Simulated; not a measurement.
For GeS2 (I-42d, No. 122, 6 atoms in the cell; start COD 1528803), PBE (PAW) gives:

```
Quantity                    Value
-------------------  ------------
lattice constant a        5.804 Å
lattice parameter c       9.094 Å
bulk modulus             17.8 GPa
cohesive energy      3.60 eV/atom
```

Problem. What does r²SCAN (PAW) give for the same quantities?

Solution. 
- lattice constant a: 5.678 Å (decreases by 2.2 %)
- lattice parameter c: 9.018 Å (falls by 0.8 %)
- bulk modulus: 22.5 GPa (grows by 26 %)
- cohesive energy: 3.66 eV/atom (grows by 0.06 eV/atom)

Changes are worked out from the printed values.

Unless a cell is named, each level is at its own relaxed cell (PBE 25.53, r²SCAN 24.23 Å³/atom).

Caveats: the bulk modulus is −V dP/dV from two relaxed cells at ±2 % in volume (PBE, r²SCAN); the relaxation could not lower the start's symmetry, so the cell can be a saddle point above a distorted one (PBE, r²SCAN). The program's density-functional and Hartree–Fock values are scalar-relativistic unless marked +SOC, with PAW data made under PBE.
